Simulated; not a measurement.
**HgF2, response to strain**

The parent structure is HgF₂ in the fluorite structure (space group Fm-3m, No. 225; a = 5.539 Å). Axes: x, y, z lie along the cube axes.

Strains are applied to the cell and any free atomic positions relax; under biaxial strain the out-of-plane vector relaxes too.

All numbers come from PBEsol (PAW; 420 eV plane waves; scalar-relativistic without spin-orbit coupling).

```json
[
 {"biaxial strain, plane normal [111], relaxed out of plane (%)": "-2.5", "out-of-plane strain (%)": "4.74"},
 {"biaxial strain, plane normal [111], relaxed out of plane (%)": "-1.67", "out-of-plane strain (%)": "3.10"},
 {"biaxial strain, plane normal [111], relaxed out of plane (%)": "-1.25", "out-of-plane strain (%)": "?"},
 {"biaxial strain, plane normal [111], relaxed out of plane (%)": "-0.83", "out-of-plane strain (%)": "1.51"},
 {"biaxial strain, plane normal [111], relaxed out of plane (%)": "-0.42", "out-of-plane strain (%)": "0.75"},
 {"biaxial strain, plane normal [111], relaxed out of plane (%)": "0", "out-of-plane strain (%)": "0.00"}
]
```

**Question.** Fit ε⊥ = −νε + γε² (strains in %) to the rows shown and predict the withheld row.

**Answer.** Least squares on the printed values gives ν = 1.78 (the biaxial Poisson response) and γ = 0.048 (largest residual 0.00 %); this predicts 2.30 %, and the run gives 2.29 %, in agreement.

No phonon test of stability was made.
